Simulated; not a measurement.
Start of a relaxation of (PbTe)1/(NaI)5 rock salt (110) superlattice on PbTe:

```xyz
12
Lattice="4.6453 0.0000 0.0000 0.0000 6.5687 0.0000 0.0000 0.0000 13.8456" Properties=species:S:1:pos:R:3 pbc="T T T"
Pb     0.0000     0.0000     0.0000
Te     0.0000     3.2843     0.0000
Na     2.3226     3.2843     2.3136
I      2.3226     0.0000     2.3136
Na     0.0000     0.0000     4.6182
I      0.0000     3.2843     4.6182
Na     2.3226     3.2843     6.9228
I      2.3226     0.0000     6.9228
Na     0.0000     0.0000     9.2274
I      0.0000     3.2843     9.2274
Na     2.3226     3.2843    11.5320
I      2.3226     0.0000    11.5320
```

Computed with PBE (plane waves to 420 eV, PAW). Spin–orbit coupling is left out. Its k-point mesh 7×5×3, Fermi–Dirac width 0.01 eV.

Held fixed: cell quantities a, b, angles; free forces relaxed under 0.02 eV/Å.

Q: What does it relax into, and how much energy is released?

A: The energy falls by 0.086 eV, and the end has space group Pmmm, which the start had and the run cannot lower.

```xyz
12
Lattice="4.6453 0.0000 0.0000 0.0000 6.5687 0.0000 0.0000 0.0000 13.9836" Properties=species:S:1:pos:R:3 pbc="T T T"
Pb     0.0000     0.0000     0.0000
Te     0.0000     3.2843     0.0000
Na     2.3226     3.2843     2.1430
I      2.3226     0.0000     2.3956
Na     0.0000     0.0000     4.7777
I      0.0000     3.2843     4.6819
Na     2.3226     3.2843     6.9918
I      2.3226     0.0000     6.9918
Na     0.0000     0.0000     9.2059
I      0.0000     3.2843     9.3018
Na     2.3226     3.2843    11.8406
I      2.3226     0.0000    11.5880
```
